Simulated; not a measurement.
## Sensitivity of a calculation on ZrO₂ (P4_2/nmc, 6 atoms in the cell) to its settings

```
CELL_PARAMETERS angstrom
      3.51341     0.00000     0.00000
      0.00000     3.51341     0.00000
      0.00000     0.00000     5.09923
ATOMIC_POSITIONS crystal
  Zr 0.00000 0.00000 0.00000
  Zr 0.50000 0.50000 0.50000
  O  0.00000 0.50000 0.30177
  O  0.00000 0.50000 0.80177
  O  0.50000 0.00000 0.19823
  O  0.50000 0.00000 0.69823
```

Base run A: HSE06, default PAW files made with PBE, self-consistent single point.

Its settings: basis.ecutwfc = 420 eV; kpoints.mp_grid.grid = 5 5 3; hamiltonian.xc = hse06; hamiltonian.pseudopotentials = {kind: paw} (the program's default PAW files); scf.occupations.method = fermi_dirac; scf.occupations.width = 0.02 eV.

The starting cell comes from a database of computed structures (which also holds hypothetical and non-ambient phases and stackings), without a prior relaxation at this level. Its lattice was rescaled by a random factor within 2.5 % of one. In the base run, with a pressure of about 18 GPa the cell is away from its equilibrium volume at this level. The program's pressure includes its estimate of the finite-basis (Pulay) stress.

ΔF is the free energy per atom less that of run A. A dash stands where there is no value to compare (another energy zero or no entropy term, no result, no spin, no clean gap, or a mesh too coarse for one). Total energies depend on the potentials, the functional and any Hubbard or dispersion term, so they are compared only between runs that share all of them.

Runs:
- B: hamiltonian.xc: hse06 → pbe [PBE]
- C: hamiltonian.xc: hse06 → pbe0 [PBE0]
- D: scf.convergence.dr2_threshold: default (1e-07 eV) → 0.001 eV
- E: scf.mixing.algorithm: default (the program chose MSR1) → broyden; scf.mixing.ndim: default → 4
- F: scf.mixing.preconditioner: default (the program chose none) → kerker; scf.mixing.q_tf: default → 0.5

```csv
run,ΔF (meV/atom),pressure (GPa),largest force (eV/Å),gap on the mesh (eV)
A,0.00,17.82,0.361,5.965
B,–,24.46,0.406,4.273
C,–,17.99,0.363,6.731
D,0.00,17.82,0.361,5.965
E,0.00,17.82,0.361,5.965
F,0.00,17.82,0.361,5.965
```

Run B against A: The pressure goes from 17.82 to 24.46 GPa, the largest force goes from 0.361 to 0.406 eV/Å and the gap on the mesh goes from 5.965 to 4.273 eV.

Run C against A: The pressure goes from 17.82 to 17.99 GPa, the largest force moves little (0.361 to 0.363 eV/Å) and the gap on the mesh goes from 5.965 to 6.731 eV.

Keys are those of the program.
